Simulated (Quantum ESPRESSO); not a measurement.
Input and output of a self-consistent single point for ScSi2 (P6/mmm, 3 atoms in the cell) (Quantum ESPRESSO).

Level of theory: PBEsol, PseudoDojo standard norm-conserving (PBESOL) pseudopotentials (plane waves; Quantum ESPRESSO).

```
CELL_PARAMETERS angstrom
      4.03874     0.00000     0.00000
     -2.01937     3.49765     0.00000
      0.00000     0.00000     3.59613
ATOMIC_POSITIONS crystal
  Sc 0.00000 0.00000 0.00000
  Si 0.33333 0.66667 0.50000
  Si 0.66667 0.33333 0.50000
```

Reference input (self-consistent single point, DFT, PBEsol, plane waves, PseudoDojo standard norm-conserving (PBESOL) pseudopotentials): ecutwfc = 80 Ry; occupations = smearing; smearing = fermi-dirac; degauss = 0.0036749 Ry; potentials = {Sc: Sc.upf, Si: Si.upf}; K_POINTS = automatic 6 6 6 0 0 0; conv_thr = 1e-11 Ry; mixing_beta = 0.3. This run's input differs from it in these lines:

```diff
@@ -15,3 +15,3 @@
     smearing = 'fermi-dirac'
-    degauss = 0.0036749
+    degauss = 0.0073499
 /
```

The program printed (abridged):

```
     Self-consistent Calculation

     iteration #  1     ecut=    80.00 Ry     beta= 0.30

     Threshold (ethr) on eigenvalues was too large:
     Diagonalizing with lowered threshold

     total energy              =    -113.67600570 Ry
     estimated scf accuracy    <       0.05125747 Ry

     iteration #  2     ecut=    80.00 Ry     beta= 0.30

     total energy              =    -113.68000507 Ry
     estimated scf accuracy    <       0.00761526 Ry

     iteration #  3     ecut=    80.00 Ry     beta= 0.30

     total energy              =    -113.67970309 Ry
     estimated scf accuracy    <       0.00319824 Ry

   [... 8 blocks of this kind left out ...]

     iteration # 12     ecut=    80.00 Ry     beta= 0.30

     total energy              =    -113.68048254 Ry
     estimated scf accuracy    <          1.8E-10 Ry

     iteration # 13     ecut=    80.00 Ry     beta= 0.30
     End of self-consistent calculation

     the Fermi energy is    10.8860 ev

!    total energy              =    -113.68048254 Ry
     estimated scf accuracy    <          6.6E-12 Ry
     smearing contrib. (-TS)   =      -0.00467351 Ry
     internal energy E=F+TS    =    -113.67580904 Ry

     convergence has been achieved in  13 iterations

     Forces acting on atoms (cartesian axes, Ry/au):

     atom    1 type  1   force =     0.00000000    0.00000000    0.00000000
   [... zero for the other atoms too ...]

     Total force =     0.000000     Total SCF correction =     0.000000

          total   stress  (Ry/bohr**3)                   (kbar)     P=      -31.19
  -0.00023142  -0.00000000   0.00000000          -34.04       -0.00        0.00
  -0.00000000  -0.00023142   0.00000000           -0.00      -34.04        0.00
  -0.00000000  -0.00000000  -0.00017315           -0.00       -0.00      -25.47

   JOB DONE.
```

The run converged in 13 iterations. Against the reference run the free energy goes down by 8.8 meV/atom and the pressure stays near -3.12 GPa while the zz stress (positive for compression) goes from -2.87 to -2.55 GPa. Both runs use the same 6×6×6 k-mesh, which is coarse for a metal at these widths, so part of these shifts can come from the k-point sampling; a denser mesh would be needed to isolate the effect of the smearing.

The starting cell comes from a database of computed structures (which also holds hypothetical and non-ambient phases and stackings), without a prior relaxation at this level. With a pressure of about -3 GPa the cell is away from its equilibrium volume at this level.

Cost on one core of a shared machine: roughly 60 s.
